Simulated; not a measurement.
Start of a relaxation of rock-salt TiC (1 1 1) on wurtzite AlN (0 0 1) (film strained to the substrate, started from cuts of the bulks and a machine-learned relaxation; slabs Al6N6 and C4Ti4, which can lie off the formulas), prepared with a machine-learned potential:

```yaml
crystal:
  lattice:
    - [3.13025, 0.00000, 0.00057]
    - [1.56513, 2.71088, -0.02574]
    - [1.56968, 0.19024, 26.31443]
  atoms:
    - { symbol: Al, position: [0.30937, 0.27835, 0.03675] }
    - { symbol: Al, position: [0.60917, 0.63130, 0.13448] }
    - { symbol: N, position: [0.28634, 0.29707, 0.11331] }
    - { symbol: N, position: [0.58072, 0.62578, 0.20703] }
    - { symbol: Al, position: [0.23556, 0.29286, 0.23065] }
    - { symbol: Al, position: [0.52410, 0.62127, 0.32593] }
    - { symbol: N, position: [0.20256, 0.28781, 0.30247] }
    - { symbol: N, position: [0.48522, 0.62085, 0.39781] }
    - { symbol: Al, position: [0.13957, 0.28817, 0.42109] }
    - { symbol: Al, position: [0.41574, 0.63048, 0.51448] }
    - { symbol: N, position: [0.09427, 0.29592, 0.49296] }
    - { symbol: N, position: [0.33638, 0.68409, 0.58479] }
    - { symbol: C, position: [0.21635, 0.81883, 0.62782] }
    - { symbol: C, position: [0.50106, 0.13600, 0.72316] }
    - { symbol: C, position: [0.78101, 0.47924, 0.81852] }
    - { symbol: C, position: [0.06516, 0.82201, 0.91407] }
    - { symbol: Ti, position: [0.85971, 0.45535, 0.68107] }
    - { symbol: Ti, position: [0.13954, 0.80915, 0.77132] }
    - { symbol: Ti, position: [0.42284, 0.15077, 0.86334] }
    - { symbol: Ti, position: [0.71274, 0.49212, 0.95342] }
```

Computed with PBE (plane waves to 420 eV, PAW). Spin–orbit coupling is left out; the runs are not spin-polarised. Its k-point mesh 11×11×1, Fermi–Dirac width 0.05 eV.

Held fixed: cell quantities a, b, gamma; free forces relaxed under 0.04 eV/Å.

### Question
What does it relax into, and how much energy is released?

### Answer
The energy falls by 0.350 eV, and the end has space group Cm.

```yaml
crystal:
  lattice:
    - [3.13025, -0.00001, -0.00005]
    - [1.56513, 2.71014, -0.06811]
    - [1.56443, -0.21682, 26.44067]
  atoms:
    - { symbol: Al, position: [0.34107, 0.21316, 0.03799] }
    - { symbol: Al, position: [0.61138, 0.57793, 0.13280] }
    - { symbol: N, position: [0.29247, 0.23747, 0.11103] }
    - { symbol: N, position: [0.56323, 0.60189, 0.20540] }
    - { symbol: Al, position: [0.21512, 0.27584, 0.22773] }
    - { symbol: Al, position: [0.48544, 0.64053, 0.32260] }
    - { symbol: N, position: [0.16692, 0.29988, 0.30028] }
    - { symbol: N, position: [0.43710, 0.66470, 0.39515] }
    - { symbol: Al, position: [0.08893, 0.33869, 0.41750] }
    - { symbol: Al, position: [0.35932, 0.70345, 0.51187] }
    - { symbol: N, position: [0.04046, 0.36296, 0.49006] }
    - { symbol: N, position: [0.31065, 0.72894, 0.58269] }
    - { symbol: C, position: [0.27986, 0.74499, 0.62799] }
    - { symbol: C, position: [0.54757, 0.11075, 0.72678] }
    - { symbol: C, position: [0.81772, 0.47539, 0.82188] }
    - { symbol: C, position: [0.08758, 0.84015, 0.91752] }
    - { symbol: Ti, position: [0.90823, 0.43054, 0.68568] }
    - { symbol: Ti, position: [0.18152, 0.79366, 0.77599] }
    - { symbol: Ti, position: [0.45478, 0.15670, 0.86649] }
    - { symbol: Ti, position: [0.72806, 0.51974, 0.95703] }
```
